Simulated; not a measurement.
Worked example: self-consistent single point of CaO (Fm-3m, 2 atoms in the cell) in the unnamed code.

Level of theory: HSE06, default PAW files made with PBE (plane waves; the unnamed code).

```yaml
crystal:
  lattice:
    - [0.00000, 2.37543, 2.37543]
    - [2.37543, 0.00000, 2.37543]
    - [2.37543, 2.37543, 0.00000]
  atoms:
    - { symbol: Ca, position: [0.00000, 0.00000, 0.00000] }
    - { symbol: O, position: [0.50000, 0.50000, 0.50000] }
```

Reference input (self-consistent single point, DFT, PBE0, plane waves, default PAW files made with PBE): basis.ecutwfc = 420 eV; kpoints.mp_grid.grid = 8 8 8; hamiltonian.xc = pbe0; hamiltonian.pseudopotentials = {kind: paw} (the program's default PAW files); scf.occupations.method = fixed. This run's input differs from it in these lines:

Unnamed-code input:
```diff
@@ -14,3 +14,3 @@
 hamiltonian:
-  xc: pbe0
+  xc: hse06
   pseudopotentials: { kind: paw }
```

Output (repeated stretches shortened):

```
   [... inner SCF lines left out ...]
SCF 1 stopped early in 2 iterations: F = -2387.699313 eV  dr2 = 3.02e-5
Functional: x = pbe(κ = 0.804, μ = 0.2195149727645171) + 0.25 (exact − pbe) at short range (hse, ω = 0.20786987370883472 Å⁻¹), c = pbe(β = 0.06672455060314922); HSE06 as pw.x's `hse` composes it (authors' and Libxc's form: `xc: wpbeh`)
Exchange kernel: α = 0.2500, screened, ω = 0.2079 Å⁻¹, Wigner–Seitz truncation, v(0) = 1046.8846 eV·Å³, q-mesh 8×8×8, nearest image of the exchange supercell L = 26.87 Å, pair-density grid 15×15×15, without the augmentation charges, whose exchange [...]
SCF 2 stopped early in 6 iterations: F = -2388.298088 eV  dr2 = 2.07e-6
hybrid outer 1: dexx = +7.712e-3 eV, tail = 1.63e-5 eV
Exchange kernel: α = 0.2500, screened, ω = 0.2079 Å⁻¹, Wigner–Seitz truncation, v(0) = 1046.8846 eV·Å³, q-mesh 8×8×8, nearest image of the exchange supercell L = 26.87 Å, pair-density grid 15×15×15, without the augmentation charges, whose exchange [...]
SCF 3 converged in 4 iterations: F = -2388.298114 eV  dr2 = 7.28e-10
hybrid outer 2: dexx = +2.364e-7 eV, tail = 5.38e-9 eV, Δε = 2.38e-3 eV (about 5.42e-5 eV left of the loop's levels)
hybrid SCF converged: 2 outer / 10 inner (+2 warm-up), last move |dexx| = 2.36e-7 eV, tail = 5.38e-9 eV
Stability not checked (fock_operator)
Free energy (F): -2388.298114 eV
Frozen-core exchange: fock
Internal energy: -2388.298114 eV  (E = F + TS)
E sigma→0 (E₀):  -2388.298114 eV
Fermi energy:    7.010479 eV
--- Forces (eV/Å), atoms counted from 1 ---
  atom   1  Ca    -0.00000000    -0.00000000     0.00000000
  atom   2  O      0.00000000    -0.00000000     0.00000000
--- Stress (GPa, compression-positive) ---
        3.624849       0.000000      -0.000000
        0.000000       3.624849       0.000000
       -0.000000      -0.000000       3.624849
  P = ⅓ Tr σ = 3.6248 GPa (36.248 kbar)
  The stress holds the Pulay correction. Without it, at fixed plane waves, as pw.x and ABINIT print it: P = 3.3212 GPa
```

The run converged, with 12 iterations in all over 3 SCF loops. Against the reference run the pressure moves little (3.55 to 3.62 GPa) and the gap on the mesh goes from 6.050 to 5.309 eV.

The starting cell comes from a database of computed structures (which also holds hypothetical and non-ambient phases and stackings), without a prior relaxation at this level. Its lattice was rescaled by a random factor within 2.5 % of one. With a pressure of about 4 GPa the cell is away from its equilibrium volume at this level. The unnamed code's pressure includes its estimate of the finite-basis (Pulay) stress.

Cost on one core of a shared machine: roughly 60 s.
